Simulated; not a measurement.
The parent structure is AlAs in the zinc blende structure (space group F-43m, No. 216; a = 5.675 Å). Axes: x, y, z lie along the cube axes.

Modification: tensile biaxial strain of 3.74 % in the plane normal to [001], as in epitaxy on a mismatched substrate; the out-of-plane cell vector and the atoms relax.

Levels (PAW): PBEsol (420 eV, no SOC); r2SCAN (500 eV, no spin-orbit coupling).

The geometry is relaxed with PBEsol.

| Item | Value |
|---|---|
| PBEsol band gap | 0.97 eV |
| PBEsol smallest direct gap | 1.39 eV |
| PBEsol width of the top valence band | 2.94 eV |

Question: How does going to r2SCAN change the band gap, smallest direct gap and width of the top valence band?

Answer: The band gap rises by 0.43 eV (0.97 eV → 1.40 eV); the smallest direct gap grows by 0.70 eV to 2.09 eV; the width of the top valence band grows by 0.05 eV, from 2.94 eV to 2.99 eV.

Single points use the geometry relaxed with PBEsol. No phonon test of stability was made.
